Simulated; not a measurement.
K: biaxial strain +0.50 %, plane normal [001], relaxed out of plane

Base system: K in the bcc (W type) structure (space group Im-3m, No. 229; a = 5.288 Å; relaxed with 0.1 eV smearing). Axes: x, y, z lie along the cube axes.

One thing is altered: biaxial strain +0.50 %, plane normal [001], relaxed out of plane (Cartesian); in-plane vectors clamped, the third vector and the atoms free.

Method: PBE/PAW, spin-orbit coupling left out. Settings: 18×18×18 k-points, 0.1 eV Fermi–Dirac smearing.

- Volume per atom: 74.06 Å³ (base 73.94 Å³)
- Energy relative to the base (free energy F): 0.0 meV/atom
- Pressure (mean of the normal stresses, compression positive): 0.0 GPa (base 0.0 GPa)
- Band gap: zero (base zero)
- Out-of-plane strain: -0.83 %
- Mean in-plane stress (compression positive): 0.0 GPa

Final structure (turned so that z lies along the plane normal):

```
K
1.0
    5.31453     0.00000     0.00000
    0.00000     5.31453     0.00000
    2.65726    -2.65726     2.62218
K
1
Direct
  0.00000   0.00000   0.00000
```

Cost of the whole job for the changed cell (relaxation, final SCF and bands): around 50 core-seconds (rough).

Stability against distortions was not tested.
